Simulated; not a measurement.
The structure below was relaxed with PBEsol (plane waves to 420 eV, PAW, scalar-relativistic without spin-orbit coupling), at pressure 7.5 GPa.

```
CELL_PARAMETERS angstrom
      2.87480     0.00000     0.00000
      0.00000     2.89532     0.00000
      0.00000     0.00000     7.96016
ATOMIC_POSITIONS crystal
  Al 0.50000 0.50000 0.50000
  Cr 0.00000 0.00000 0.70134
  Cr 0.00000 0.00000 0.29866
  Cr 0.00000 0.50000 0.00000
  B  0.50000 0.00000 0.10798
  B  0.50000 0.00000 0.89202
  B  0.50000 0.50000 0.22395
  B  0.50000 0.50000 0.77605
```

Task: Find the space group and the Wyckoff positions.

Result: Space group Pmmm (No. 47); a = 2.8748 Å, b = 2.8953 Å, c = 7.9602 Å, α = β = γ = 90.00°

| atom | site | symmetry | x | y | z |
|---|---|---|---|---|---|
| Al | 1h | mmm | 0.5000 | 0.5000 | 0.5000 |
| Cr | 2q | mm2 | 0.0000 | 0.0000 | 0.2987 |
| Cr | 1e | mmm | 0.0000 | 0.5000 | 0.0000 |
| B | 2s | mm2 | 0.5000 | 0.0000 | 0.1080 |
| B | 2t | mm2 | 0.5000 | 0.5000 | 0.2240 |

Task: Describe the coordination.

Result: The crystal has 8 atoms in its conventional cell. Lattice parameters: a = 2.8748 Å, b = 2.8953 Å, c = 7.9602 Å, α = 90.00°, β = 90.00°, γ = 90.00°. Al is surrounded by 2 B at 2.197 Å and 8 Cr at 2.594 Å and 4 Al at 2.875–2.895 Å. Cr1 has 6 B at 2.090–2.125 Å and 4 Al at 2.594 Å and 6 Cr at 2.783–2.895 Å. Cr2 sees 12 B at 2.214–2.290 Å and 8 Cr at 2.783–2.895 Å. B1 has 3 B at 1.717–1.719 Å and 2 Cr at 2.090 Å and 4 Cr at 2.214 Å. B2 sees 2 B at 1.717 Å and 4 Cr at 2.125 Å and 2 Cr at 2.290 Å and 1 Al at 2.197 Å. (Neighbours: up to the widest gap in distance over summed covalent radii, below 1.35, at either atom; cation-cation and far metal-metal contacts left out.)

Load acts through the strain it causes; cell and atoms are relaxed under it. No phonon test of stability was made. No other phases were tried under pressure. All final runs are without spin polarisation. The cell was made from AlCr3B4 (space group Pmmm, No. 47; non-magnetic) by this change: pressure 7.5 GPa.

The program is a first-principles code.
